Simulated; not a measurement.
AlP in the zinc blende type, held in plane at the (110) lattices named and relaxed along the normal at PBE; tensile side. Left out are strains over 5 %, unequal in-plane strains and gaps under 0.1 eV.

These are PBE (plane waves to 420 eV, PAW) values and carry that method's errors. Scalar-relativistic, without spin–orbit coupling; PBE gaps are too small against experiment.

```
in-plane lattice of  in-plane strain (%)  PBE gap (eV)
-------------------  -------------------  ------------
Si +1 %                           0.3300          1.61
Si +2 %                            1.320          1.55
Si +3 %                            2.320          1.50
BeTe                               2.830          1.47
CuBr                               3.900      withheld
AlAs                               4.010          1.40
```

**Question.** Fit y = a + b x to the rows shown by least squares, with x the second column and y the third, and predict the withheld row.

**Answer.** The fit gives a = 1.628 and b = -0.0564, with a root-mean-square miss of 0.002 on the rows shown. At x = 3.900 it predicts 1.41; the run gives 1.40, a miss of +0.01.
